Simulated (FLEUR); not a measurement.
Worked example: self-consistent single point of NbVCr (P1, 6 atoms in the cell) in FLEUR.

Level of theory: PBEsol, all-electron FLAPW (FLEUR), scalar-relativistic valence.

The change in words: atoms moved at random. Reference geometry:
```xyz
6
Lattice="-2.4624 2.5203 3.5074 2.4624 -2.5203 3.5074 2.4624 2.5203 -3.5074" Properties=species:S:1:pos:R:3 pbc="T T T"
Nb     2.4624     1.2601    -0.8680
Nb     0.0000     1.2601     4.3754
V      0.0000     2.5203     0.0000
V      0.0000     0.0000     0.0000
Cr    -1.2312     1.2601     1.7537
Cr     1.2312     1.2601     1.7537
```

Reference input (self-consistent single point, DFT, PBEsol, all-electron FLAPW (FLEUR), scalar-relativistic valence): Kmax = 3.8 1/bohr; GmaxXC = 11.4 1/bohr; xcFunctional = PBEs; jspins = 1; l_soc = F; mode = hist; fermiSmearingEnergy = 0.00367493 Htr; mesh (inpgen div1-3) = 5 5 5; inpgen gamma flag = false; Gmax = 11.4 1/bohr; numbands = 0; maxIterBroyd = 40. This run's input differs from it in these lines:

```diff
@@ -10,8 +10,8 @@
 6
-41 0.1262600000 0.3762600000 0.7500000000
-41 0.8737400000 0.6237400000 0.2500000000
-23 0.5000000000 -0.0000000000 0.5000000000
-23 0.0000000000 -0.0000000000 0.0000000000
-24 0.5000000000 0.0000000000 0.0000000000
-24 0.5000000000 0.5000000000 0.5000000000
+41 0.1295550000 0.3733050000 0.7458920000
+41 0.8704670000 0.6146340000 0.2363820000
+23 0.4826760000 0.0164940000 0.5024790000
+23 0.0066020000 0.0013850000 0.0020760000
+24 0.5201640000 -0.0059210000 0.0118480000
+24 0.4905360000 0.5001040000 0.5013230000
 
@@ -99,4 +99,7 @@
       <atomGroup species="Niobium (Nb)">
-         <relPos label="                   1">.1262600000 .3762600000 -1.000/4.000</relPos>
-         <relPos label="                   2">-.1262600000 -.3762600000 1.000/4.000</relPos>
+         <relPos label="                   1">.1295550000 .3733050000 -.2541080000</relPos>
+         <force calculate="T" relaxXYZ="TTT"/>
+      </atomGroup>
+      <atomGroup species="Niobium (Nb)">
+         <relPos label="                   2">-.1295330000 -.3853660000 .2363820000</relPos>
          <force calculate="T" relaxXYZ="TTT"/>
@@ -104,4 +107,7 @@
       <atomGroup species="Vanadium (V)">
-         <relPos label="                   3">1.000/2.000 .0000000000 1.000/2.000</relPos>
-         <relPos label="                   4">.0000000000 .0000000000 .0000000000</relPos>
+         <relPos label="                   3">.4826760000 .0164940000 -.4975210000</relPos>
+         <force calculate="T" relaxXYZ="TTT"/>
+      </atomGroup>
+      <atomGroup species="Vanadium (V)">
+         <relPos label="                   4">.0066020000 .0013850000 .0020760000</relPos>
          <force calculate="T" relaxXYZ="TTT"/>
@@ -109,4 +115,7 @@
       <atomGroup species="Chromium (Cr)">
-         <relPos label="                   5">1.000/2.000 .0000000000 .0000000000</relPos>
-         <relPos label="                   6">1.000/2.000 1.000/2.000 1.000/2.000</relPos>
+         <relPos label="                   5">-.4798360000 -.0059210000 .0118480000</relPos>
+         <force calculate="T" relaxXYZ="TTT"/>
+      </atomGroup>
+      <atomGroup species="Chromium (Cr)">
+         <relPos label="                   6">.4905360000 -.4998960000 -.4986770000</relPos>
          <force calculate="T" relaxXYZ="TTT"/>
```

Output, abridged:

```
 Iteration:     1   Distance:      46.00187601 me/bohr^3
 Iteration:     2   Distance:      21.27220074 me/bohr^3
 Iteration:     3   Distance:      15.70709336 me/bohr^3
 Iteration:     4   Distance:       9.59803309 me/bohr^3
 Iteration:     5   Distance:       7.06789308 me/bohr^3
   [... 16 lines left out ...]
 Iteration:    22   Distance:       0.00010950 me/bohr^3
 Iteration:    23   Distance:       0.00005209 me/bohr^3
 Iteration:    24   Distance:       0.00002746 me/bohr^3
 Iteration:    25   Distance:       0.00000936 me/bohr^3
 Reset of history
 Run finished successfully
 Stop message:
   Structural relaxation: new displacements generated

[file out, last iteration]
             iter=     26
[...]
          total density-effective poten   -1.8784154976E+04
          total charge density-energy d   -4.1814801699E+02
 Updated energy parameters for spin:           1
[...]
 fermi energy and band-weighting factors:
   [... 5 lines left out ...]

[...]
FERMIE:
          first approx. to ef    (T=0)  :   0.430346 htr   (energy of the highest occ. eigenvalue)
          number of occ. states  (T=0)  :       2520
          first approx. to seigv (T=0)  : -44.310787 htr
          sum of weights of occ. states :  40.008000
          sum of semicore charge        :   0.000000 e
FERHIS:  Fermi-Energy by histogram:
          bandgap                     :   0.000625 htr
   [... lines left out ...]
          charge neutrality (T=0)     :   0.016000    (zero if the highest occ. eigenvalue is "entirely" occupied)
     EF_NEWTON:  Adjust Fermi-Energy by Newton-Method.
 Direct bandgap for spin            1 :    7.7107671709187864E-003  Htr
 ---->    free energy=                    -11633.1161040179 htr
   [... lines left out ...]
 TOTAL FORCE FOR ATOM TYPE=  4  X= -0.015   Y=  0.035   Z=  0.039
                       FX_TOT=-0.006514 FY_TOT=-0.014811 FZ_TOT=-0.001989
 TOTAL FORCE FOR ATOM TYPE=  5  X=  2.260   Y= -2.201   Z= -3.298
                       FX_TOT= 0.009473 FY_TOT=-0.020363 FZ_TOT=-0.002748
 TOTAL FORCE FOR ATOM TYPE=  6  X= -6.929   Y=  2.342   Z=  3.243
                       FX_TOT=-0.002306 FY_TOT= 0.002313 FZ_TOT= 0.017120
```

The run converged in 25 iterations. FLEUR gives forces in its relaxation mode, with a further iteration, so its stop message speaks of a relaxation. Against the reference run the free energy rises by 37.6 meV/atom.

The starting cell comes from a database of computed structures (which also holds hypothetical and non-ambient phases and stackings), without a prior relaxation at this level. For this run, on top of that: atoms moved at random. Spin polarisation is off. Values depend on the basis (sphere radii, cutoffs, local orbitals), which need not be converged. The log's line on a gap gives a spacing of levels on this mesh, which the program prints for metals too.

Cost on one core of a shared machine: roughly 20 min.
